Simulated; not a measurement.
**Pressure series in MgO**

Take MgO in the rock salt structure (space group Fm-3m, No. 225) as the base.

```cif
data_MgO
_chemical_formula_sum 'Mg1 O1'
_space_group_name_H-M_alt 'P 1'
_space_group_IT_number 1
_cell_length_a 3.00795
_cell_length_b 3.00795
_cell_length_c 3.00795
_cell_angle_alpha 60.000
_cell_angle_beta 60.000
_cell_angle_gamma 60.000
loop_
_space_group_symop_operation_xyz
  'x, y, z'
loop_
_atom_site_label
_atom_site_type_symbol
_atom_site_fract_x
_atom_site_fract_y
_atom_site_fract_z
_atom_site_occupancy
Mg1 Mg 0.50000 0.50000 0.50000 1
O1 O 0.00000 0.00000 0.00000 1
```

Cell and atoms are relaxed at each pressure.

Level of theory: PBE (PAW, no spin-orbit coupling).

Notes on the quantities. hole mass: degenerate bands, along [100].

```tsv
case	hole mass	electron mass	volume per atom
base	0.38, 2.2, 2.2 mₑ (at Γ)	0.34 mₑ (at Γ)	9.62 Å³
pressure −1 GPa	0.38, 2.2, 2.2 mₑ (at Γ)	0.33 mₑ (at Γ)	9.69 Å³
pressure 0.3 GPa	0.38, 2.2, 2.2 mₑ (at Γ)	0.34 mₑ (at Γ)	9.60 Å³
pressure 0.7 GPa	0.38, 2.1, 2.1 mₑ (at Γ)	0.34 mₑ (at Γ)	9.58 Å³
pressure 1.5 GPa	0.39, 2.1, 2.1 mₑ (at Γ)	0.34 mₑ (at Γ)	9.53 Å³
pressure 3 GPa	0.39, 2.1, 2.1 mₑ (at Γ)	0.34 mₑ (at Γ)	9.44 Å³
pressure 5 GPa	0.39, 2.1, 2.1 mₑ (at Γ)	0.35 mₑ (at Γ)	9.32 Å³
pressure 7.5 GPa	0.40, 2.1, 2.1 mₑ (at Γ)	0.35 mₑ (at Γ)	(withheld)
pressure 10 GPa	0.40, 2.1, 2.1 mₑ (at Γ)	0.36 mₑ (at Γ)	9.07 Å³
```

Q: Complete the table.

A: 
- pressure 7.5 GPa, volume per atom: 9.19 Å³

The levels and masses belong to the bands next to the band gap. Load acts through the strain it causes; cell and atoms are relaxed under it. Masses are band curvatures over ±0.01 Å⁻¹ around the edge. Whether these cells are dynamically stable was not tested. Competing high-pressure phases were not computed. The base started in Pnma and relaxed to Fm-3m at this level.
